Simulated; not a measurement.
An input (Kohn–Sham DFT with the PBE functional, run with PAW and 420 eV plane waves, no spin-orbit coupling):

Input:
```yaml
crystal:
  lattice:
    - [0, 3.5912140104, 3.5553018703]
    - [3.5912140104, 0, 3.5553018703]
    - [3.5912140104, 3.5912140104, 0]
  atoms:
    - { symbol: K, position: [0, 0, 0] }
    - { symbol: I, position: [0.5, 0.5, 0.5] }
basis: { ecutwfc: 420, ecutrho_ratio: 4, xc_grid: 2, fft_grid_basis: typed }
kpoints: { mp_grid: { grid: [8, 8, 8] } }
hamiltonian:
  xc: pbe
  dispersion: none
  pseudopotentials: { kind: paw }
scf: { occupations: { method: fermi_dirac, width: 0.05 }, convergence: { dr2_threshold: 0.0000000002 } }
relax: { f_tol: 0.005, max_steps: 50 }
output: { forces: true, stress: true }
checkpoint: { write: state.ck, write_every: 1000 }
```

Q: Which symmetry and how many k-points will the program report, and about how many plane waves at Γ?

A: Space group I4/mmm (ITA 139) with 16 operations, k-points 59 of 512, and 1811 plane waves at Γ.

The cells carry an imposed strain or load. Stability against distortions was not tested. The cell was made from KI in the rock salt structure (space group Fm-3m, No. 225) by this change: uniaxial strain ε_zz = −1.00 %.
